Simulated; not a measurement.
```yaml
crystal:
  lattice:
    - [10.85900, -0.01076, -0.70080]
    - [-0.00439, 5.44134, 0.00181]
    - [0.33506, 0.00283, 5.43094]
  atoms:
    - { symbol: Ce, position: [0.12504, 0.49979, 0.74985] }
    - { symbol: Zr, position: [0.62538, 0.49711, 0.74767] }
    - { symbol: Ce, position: [0.37684, 0.50097, 0.25123] }
    - { symbol: Ce, position: [0.87317, 0.49947, 0.24862] }
    - { symbol: Ce, position: [0.37684, 0.00099, 0.75103] }
    - { symbol: Ce, position: [0.87319, 0.99882, 0.74930] }
    - { symbol: Ce, position: [0.12503, 0.99994, 0.24994] }
    - { symbol: Ce, position: [0.62496, 0.00020, 0.25013] }
    - { symbol: O, position: [0.00485, 0.25295, 0.99585] }
    - { symbol: O, position: [0.51226, 0.28244, 0.97076] }
    - { symbol: O, position: [0.49167, 0.77544, 0.02570] }
    - { symbol: O, position: [0.99273, 0.75347, 0.00341] }
    - { symbol: O, position: [0.51235, 0.72058, 0.53267] }
    - { symbol: O, position: [0.00494, 0.74592, 0.50290] }
    - { symbol: O, position: [0.99316, 0.24527, 0.49520] }
    - { symbol: O, position: [0.49401, 0.22954, 0.47978] }
    - { symbol: O, position: [0.24461, 0.74675, 0.99679] }
    - { symbol: O, position: [0.73718, 0.71862, 0.96839] }
    - { symbol: O, position: [0.25703, 0.24630, 0.00461] }
    - { symbol: O, position: [0.75688, 0.22674, 0.02049] }
    - { symbol: O, position: [0.24547, 0.25387, 0.50395] }
    - { symbol: O, position: [0.73823, 0.27933, 0.52902] }
    - { symbol: O, position: [0.25707, 0.75451, 0.49639] }
    - { symbol: O, position: [0.75711, 0.77096, 0.47633] }
```

Levels used, each named beside its values: PBE (plane waves to 420 eV, PAW); HSE06 (plane waves to 420 eV, PAW). Geometries and values that name no level are of the first. No spin–orbit coupling; the runs are not spin-polarised; PBE gaps are too small against experiment; cerium has no Hubbard term. Its k-point mesh 2×4×4, Fermi–Dirac width 0.01 eV. HSE06 ran on meshes of its own (2×3×3); its edges and gaps are taken over the mesh and over extra points off it, mostly where PBE has its edges.

Give the composition and order of this alloy cell, and its volume, bond lengths and gap.

A 24-atom cell of (Zr,Ce)O2 started in the monoclinic (baddeleyite) structure, site fractions Zr 0.125, Ce 0.875, short-range order -0.14 among the nearest mixed sites of the first mixed sublattice (0 is random, a negative value favours unlike neighbours), space group P1 at the end, its cell sheared by up to 10° against the end member's.
```
Property                                                                                                                                                                                                                            Result
--------------------------------------------------------  --------------------------------------------------------------------------------------------------------------------------------------------------------------------------------
volume per atom                                                                                                                                                                                                                   13.42 Å³
Ce–O bonds (within 1.22 times the sum of covalent radii)                                                                                                                                      2.367 Å on average, from 2.253 to 2.492 (56)
O–Zr bonds (within 1.22 times the sum of covalent radii)                                                                                                                                       2.315 Å on average, from 2.084 to 2.593 (8)
check of the structure type                               not passed: over a tenth of the atoms count other neighbours than the ideal type within 1.2 times their shortest bond (scaled by covalent radii), so no mixing enthalpy is given
PBE gap over the mesh and listed points off it                                                                                                                                                                                     1.91 eV
HSE06 gap (2×3×3 mesh)                                                                                                                                                                                                             3.48 eV
```
